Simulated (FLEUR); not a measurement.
FLEUR run on Lu₂Ga₃Cu (P3m1, 6 atoms in the cell): self-consistent single point.

Level of theory: FLEUR with LDA (Vosko-Wilk-Nusair), all-electron FLAPW (FLEUR), scalar-relativistic valence.

The change in words: lattice scaled by 0.98. Reference geometry:
```
CELL_PARAMETERS angstrom
      4.28198     0.00000     0.00000
     -2.14099     3.70830     0.00000
      0.00000     0.00000     6.97997
ATOMIC_POSITIONS crystal
  Lu 0.66667 0.33333 0.73018
  Lu 0.66667 0.33333 0.26153
  Ga 0.00000 0.00000 0.47569
  Ga 0.00000 0.00000 0.04673
  Ga 0.33333 0.66667 0.94715
  Cu 0.33333 0.66667 0.53871
```

Reference input (self-consistent single point, DFT, LDA (Vosko-Wilk-Nusair), all-electron FLAPW (FLEUR), scalar-relativistic valence): Kmax = 3.8 1/bohr; GmaxXC = 11.4 1/bohr; xcFunctional = vwn; jspins = 1; l_soc = F; mode = gauss; fermiSmearingEnergy = 0.00499791 Htr; mesh (inpgen div1-3) = 6 6 3; inpgen gamma flag = true; Gmax = 11.4 1/bohr; numbands = 0; maxIterBroyd = 15. This run's input differs from it in these lines:

```diff
@@ -3,5 +3,5 @@
 &input film=f /
-4.2819797353 0.0000000614 0.0000000000
--2.1409899208 3.7083031985 0.0000000000
-0.0000000000 0.0000000000 6.9799700000
+4.1963399752 0.0000000057 0.0000000000
+-2.0981699926 3.6341370186 0.0000000000
+0.0000000000 0.0000000000 6.8403710000
 1.8897261246
@@ -48,5 +48,5 @@
          <bravaisMatrix>
-            <row-1>    8.0917689708042033     0.0000001160291841     0.0000000000000000</row-1>
-            <row-2>   -4.0458845858410450     7.0076774321431889     0.0000000000000000</row-2>
-            <row-3>    0.0000000000000000     0.0000000000000000    13.1902316579242616</row-3>
+            <row-1>    7.9299332788387558     0.0000000107714389     0.0000000000000000</row-1>
+            <row-2>   -3.9649666488680082     6.8675236644243762     0.0000000000000000</row-2>
+            <row-3>    0.0000000000000000     0.0000000000000000    12.9264277806562262</row-3>
          </bravaisMatrix>
```

Output (repeated stretches shortened):

```
 Iteration:     1   Distance:      26.84428620 me/bohr^3
 Iteration:     2   Distance:      13.41856175 me/bohr^3
 Iteration:     3   Distance:       7.68569569 me/bohr^3
 Iteration:     4   Distance:       6.29593014 me/bohr^3
 Iteration:     5   Distance:       6.48524623 me/bohr^3
   [... 18 lines left out ...]
 Iteration:    24   Distance:       0.00002585 me/bohr^3
 Iteration:    25   Distance:       0.00001249 me/bohr^3
 Iteration:    26   Distance:       0.00001428 me/bohr^3
 Iteration:    27   Distance:       0.00000196 me/bohr^3
 Reset of history
 Run finished successfully
 Stop message:
   Structural relaxation: new displacements generated

[file out, last iteration]
             iter=     28
[...]
          total density-effective poten   -6.2184298042E+04
          total charge density-energy d   -8.7072604557E+02
 Updated energy parameters for spin:           1
[...]
 fermi energy and band-weighting factors:
   [... 7 lines left out ...]

[...]
FERMIE:
          first approx. to ef    (T=0)  :   0.328531 htr   (energy of the highest occ. eigenvalue)
          number of occ. states  (T=0)  :        848
          first approx. to seigv (T=0)  : -11.684527 htr
          sum of weights of occ. states :  50.027778
          sum of semicore charge        :   0.000000 e
          fermi energy=   0.32733 har   work function=  -8.90699 ev
   [... lines left out ...]
          total moment                 =     0.00000
 Direct bandgap for spin            1 :    1.5286708132271398E-002  Htr
 ---->    free energy=                    -36621.3730520697 htr
   [... lines left out ...]
 TOTAL FORCE FOR ATOM TYPE=  4  X=  0.000   Y=  0.000   Z=  0.604
                       FX_TOT= 0.000000 FY_TOT= 0.000000 FZ_TOT=-0.001621
 TOTAL FORCE FOR ATOM TYPE=  5  X=  3.965   Y= -2.289   Z= -0.683
                       FX_TOT= 0.000000 FY_TOT= 0.000000 FZ_TOT= 0.001107
 TOTAL FORCE FOR ATOM TYPE=  6  X=  3.965   Y= -2.289   Z= -5.963
                       FX_TOT= 0.000000 FY_TOT= 0.000000 FZ_TOT=-0.000483
```

The run converged in 27 iterations. FLEUR gives forces in its relaxation mode, with a further iteration, so its stop message speaks of a relaxation. Against the reference run the total energy falls by 18.4 meV/atom.

The starting cell comes from a database of computed structures (which also holds hypothetical and non-ambient phases and stackings), without a prior relaxation at this level. For this run, on top of that: lattice scaled by 0.98. Spin-orbit coupling is off. Spin polarisation is off. Values depend on the basis (sphere radii, cutoffs, local orbitals), which need not be converged. The log's line on a gap gives a spacing of levels on this mesh, which the program prints for metals too.

Cost on one core of a shared machine: roughly 4 min.
